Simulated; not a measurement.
Base system: Pb in the fcc (Cu type) structure (space group Fm-3m, No. 225; a = 5.0400 Å; relaxed with 0.1 eV smearing). Axes: x, y, z lie along the cube axes.

Level of theory: Kohn–Sham DFT with the PBE functional, run with PAW and 420 eV plane waves, scalar-relativistic without spin-orbit coupling.

Before the change:

The band gap is zero.

It is then changed as follows: tensor shear ε_xy = +0.86 % (engineering shear γ = 0.0172); the atoms relax in the strained cell.

Question: Predict the new stress.

Answer: The stress (xx, yy, zz, yz, xz, xy; compression positive) is (0.0, 0.0, 0.0, 0.0, 0.0, -0.3) GPa.

Question: Predict the new energy relative to the base.

Answer: The energy goes up by 0.5 meV/atom.

Question: Estimate the effect on the band gap.

Answer: The band gap remains zero.

Whether these cells are dynamically stable was not tested.
